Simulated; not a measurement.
Base system: BP in the zinc blende structure (space group F-43m, No. 216; a = 4.520 Å).

Levels (PAW): PBEsol (420 eV, without spin-orbit coupling); r2SCAN (500 eV, no spin-orbit coupling); HSE06 (420 eV, no spin-orbit coupling).

One geometry, relaxed with PBEsol, under each level:

Notes on the quantities. hole mass: degenerate bands, along [100].

```json
[
 {"level": "PBEsol", "band gap": "1.11 eV", "lowest conduction level above the VBM at special points": "X 1.21 eV; U 2.02 eV; K 2.02 eV; Γ 3.38 eV", "electron mass": "1.3 mₑ along k, 0.22 mₑ across (off the special points)", "hole mass": "0.25, 0.25, 0.34 mₑ (at Γ)", "pressure": "-0.01 GPa"},
 {"level": "r2SCAN", "band gap": "…", "lowest conduction level above the VBM at special points": "…", "electron mass": "1.3 mₑ along k, 0.22 mₑ across (off the special points)", "hole mass": "…", "pressure": "…"},
 {"level": "HSE06", "band gap": "1.94 eV", "lowest conduction level above the VBM at special points": "X 2.04 eV; U 2.92 eV; K 2.92 eV; Γ 4.36 eV", "electron mass": "–", "hole mass": "–", "pressure": "–"}
]
```

Problem. Give the withheld r2SCAN results.

Solution. 
- r2SCAN, band gap: 1.40 eV
- r2SCAN, lowest conduction level above the VBM at special points: X 1.48 eV; U 2.36 eV; K 2.36 eV; Γ 3.62 eV
- r2SCAN, hole mass: 0.24, 0.24, 0.32 mₑ (at Γ)
- r2SCAN, pressure: 1.87 GPa

Single points use the geometry relaxed with PBEsol. Their cutoffs differ, which shifts pressures a little. The hybrid gap comes from the SCF mesh plus the semilocal run's edge points and a few special points and is an upper bound. Effective masses come from finite differences of ±0.01 Å⁻¹. Along k means along the line from Γ to the band edge. No phonon test of stability was made.
